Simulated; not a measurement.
**SrTiO3, response to strain**

Base system: SrTiO3 in the cubic perovskite structure (space group Pm-3m, No. 221; a = 3.936 Å). Axes: x, y, z lie along the cube axes.

Strains are applied to the cell and any free atomic positions relax; under biaxial strain the out-of-plane vector relaxes too.

All numbers come from an electronic-structure code, PBE, PAW, cutoff 420 eV, spin-orbit coupling left out.

Notes on the quantities. energy relative to the base: free energy F; in-plane stress: mean in-plane stress (compression positive).

| change | energy relative to the base | smallest direct gap | out-of-plane strain | in-plane stress |
|---|---|---|---|---|
| base | 0 meV/atom | 2.20 eV | – | – |
| biaxial strain +0.60 %, plane normal [001], relaxed out of plane | +0.9 meV/atom | 2.17 eV | -0.37 % | -2.0 GPa |
| biaxial strain +1.20 %, plane normal [001], relaxed out of plane | +3.7 meV/atom | 2.15 eV | -0.72 % | -3.9 GPa |
| biaxial strain +1.80 %, plane normal [001], relaxed out of plane | +8.1 meV/atom | 2.12 eV | -1.06 % | -5.7 GPa |
| biaxial strain +2.40 %, plane normal [001], relaxed out of plane | +14 meV/atom | 2.10 eV | -1.39 % | -7.4 GPa |
| biaxial strain +3.00 %, plane normal [001], relaxed out of plane | ? | ? | ? | ? |

What belongs in the blanks?


- biaxial strain +3.00 %, plane normal [001], relaxed out of plane, energy relative to the base: +22 meV/atom
- biaxial strain +3.00 %, plane normal [001], relaxed out of plane, smallest direct gap: 2.07 eV
- biaxial strain +3.00 %, plane normal [001], relaxed out of plane, out-of-plane strain: -1.70 %
- biaxial strain +3.00 %, plane normal [001], relaxed out of plane, in-plane stress: -9.0 GPa

No phonon test of stability was made. All final runs are without spin polarisation. Many cubic perovskites are stable only at high temperature; tilts and polar distortions were not tested.
